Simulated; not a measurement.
A computed series for Nb: element substitutions

Consider Nb in the bcc (W type) structure (space group Im-3m, No. 229).

```
Nb
1.0
   -1.63563     1.63563     1.63563
    1.63563    -1.63563     1.63563
    1.63563     1.63563    -1.63563
Nb
1
Cartesian
  0.00000   0.00000   0.00000
```

Each row replaces one element on all its sites; cell and atoms are relaxed.

Levels (PAW): PBEsol (420 eV, no SOC); r2SCAN (500 eV, spin-orbit coupling left out).

Pressures by level, all at the geometries relaxed with PBEsol:

```
case      PBEsol   r2SCAN
-------  -------  -------
base     0.0 GPa  5.3 GPa
Nb → Y   0.0 GPa        …
Nb → Ni  0.0 GPa  2.6 GPa
Nb → Sb  0.0 GPa  2.6 GPa
```

Question: Some entries are withheld; estimate them.

Answer: 
- Nb → Y, r2SCAN: 3.0 GPa

The magnetic state is the one reached from the starting moments; the real material's order can differ, and small cells can't hold many antiferromagnetic ones. Single points use the geometry relaxed with PBEsol. Their cutoffs differ, which shifts pressures a little. Stability against distortions was not tested. Bcc Y is a real phase, but only at high temperature; at room temperature and ambient pressure Y is hcp. For Ni and Sb in this form, whether it has been made was not checked. Seeded moments were not kept for Nb → Ni. Spin-polarised in the final run: PBEsol Ni and r2SCAN Ni; the other runs are not. Y has a high density of states at the Fermi level and may be magnetic at this level. This is not the structure that Ni has at room temperature and ambient pressure. This is not the structure that Sb has at room temperature and ambient pressure.
